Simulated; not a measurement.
Start of a relaxation of rock-salt HfN (1 1 1) on wurtzite ZnO (0 0 1) (film strained to the substrate, started from cuts of the bulks and a machine-learned relaxation; slabs Zn6O6 and Hf4N4, stacked periodically without vacuum), prepared with a machine-learned potential:

```
CELL_PARAMETERS angstrom
      3.27949     0.00000    -0.14737
      1.63974     2.84012    -0.14009
     -0.53909    -0.39931    26.84722
ATOMIC_POSITIONS crystal
  Zn 0.26951 0.20249 0.06053
  Zn 0.60901 0.57056 0.15995
  O  0.26769 0.22833 0.13396
  O  0.59405 0.52637 0.03457
  Zn 0.28787 0.27705 0.25986
  Zn 0.65293 0.64350 0.35901
  O  0.31124 0.30108 0.33390
  O  0.61225 0.60037 0.23367
  Zn 0.36965 0.33732 0.45768
  Zn 0.75565 0.69880 0.55724
  O  0.41429 0.35666 0.53312
  O  0.69412 0.66158 0.43381
  Hf 0.48477 0.40504 0.66829
  Hf 0.85885 0.77167 0.76775
  Hf 0.22037 0.13991 0.86189
  Hf 0.58361 0.50410 0.95383
  N  0.80432 0.72482 0.63341
  N  0.17438 0.08784 0.71991
  N  0.54091 0.45545 0.81392
  N  0.90200 0.82275 0.90740
```

Calculation: PBE (plane waves to 420 eV, PAW). No spin–orbit coupling; the runs are not spin-polarised. Its k-point mesh 11×11×1, Fermi–Dirac width 0.05 eV.

Held fixed: cell quantities a, b, gamma; free forces relaxed under 0.04 eV/Å.

What does it relax into, and how much energy is released?

The energy falls by 0.201 eV, and the end has space group P1.

```
CELL_PARAMETERS angstrom
      3.27974     0.00013    -0.14170
      1.64004     2.84027    -0.13343
     -0.48789    -0.36063    26.95486
ATOMIC_POSITIONS crystal
  Zn 0.26060 0.20528 0.06167
  Zn 0.62532 0.57146 0.16068
  O  0.28318 0.22950 0.13421
  O  0.58531 0.53004 0.03688
  Zn 0.32323 0.27129 0.25926
  Zn 0.68904 0.63723 0.35780
  O  0.34771 0.29586 0.33316
  O  0.64800 0.59590 0.23398
  Zn 0.38956 0.33663 0.45616
  Zn 0.75715 0.70259 0.55533
  O  0.41579 0.36120 0.53056
  O  0.71470 0.66165 0.43206
  Hf 0.46194 0.40614 0.66533
  Hf 0.82972 0.77309 0.76758
  Hf 0.19536 0.13880 0.86367
  Hf 0.56070 0.50454 0.96048
  N  0.78369 0.72755 0.63095
  N  0.14667 0.09014 0.71892
  N  0.51225 0.45568 0.81487
  N  0.87754 0.82110 0.91014
```
